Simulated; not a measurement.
# A computed series for SnSe2: thickness series

The parent structure is SnSe2 in the CdI2 type structure (space group P-3m1, No. 164; a = 3.840 Å, c = 6.006 Å; layered, stacked along the Cartesian z axis).

Free-standing slabs (3 atom(s) a layer) normal to the stacking axis with 15 Å of vacuum; in-plane cell relaxed.

Method: PBE-D3(BJ) (PAW, without spin-orbit coupling).

Thickness between the outermost nuclei after relaxation: 1 layer 3.20 Å, 2 layers 9.19 Å, 3 layers 15.20 Å.

Stability against distortions was not tested.
